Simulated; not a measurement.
Start of a relaxation of (Si,Sn) alloy cell Sn3Si5 (diamond start), prepared with a machine-learned potential:

```xyz
16
Lattice="0.0070 5.8864 5.8742 5.8787 0.0182 5.8629 5.9158 5.9123 -0.0189" Properties=species:S:1:pos:R:3 pbc="T T T"
Si    -0.0644    -0.0980    -0.1441
Sn     3.0892     3.0281     0.1530
Si     3.1815     0.0283     2.8898
Sn     5.6604     2.9077     2.9210
Si     0.0221     3.1503     2.9317
Si     2.9104     5.7029     2.9535
Si     3.0342     3.0334     5.7769
Si     5.7701     5.8334     6.0121
Sn     1.3268     1.3364     1.5458
Si     4.4953     4.7259     1.4701
Si     4.3003     1.3862     4.5211
Sn     7.3689     4.6477     4.3330
Si     1.4868     4.3855     4.4109
Sn     4.5258     7.2889     4.2480
Si     4.4038     4.3848     7.3318
Sn     7.4965     7.3432     7.2364
```

Calculation: PBE (plane waves to 420 eV, PAW). Scalar-relativistic, without spin–orbit coupling. Its k-point mesh 4×4×4, Fermi–Dirac width 0.01 eV.

Held fixed: nothing of the cell; free forces relaxed under 0.03 eV/Å.

Task: What does it relax into, and how much energy is released?

Result: The energy falls by 0.419 eV, and the end has space group P1.

```xyz
16
Lattice="0.0148 5.9264 5.8991 5.9190 0.0101 5.9039 5.9271 5.9393 0.0021" Properties=species:S:1:pos:R:3 pbc="T T T"
Si    -0.0697    -0.0529    -0.0748
Sn     3.0501     3.0474     0.0946
Si     3.1148     0.0057     2.9548
Sn     5.7720     2.9715     2.9503
Si     0.0139     3.1036     2.9495
Si     2.9607     5.7948     2.9466
Si     3.0297     3.0155     5.8256
Si     5.8404     5.8547     5.9958
Sn     1.4183     1.4128     1.5416
Si     4.4571     4.6303     1.4793
Si     4.3709     1.4174     4.4881
Sn     7.4066     4.5953     4.4201
Si     1.4911     4.4335     4.4050
Sn     4.5151     7.3480     4.3546
Si     4.4589     4.4425     7.3849
Sn     7.4749     7.3587     7.3091
```
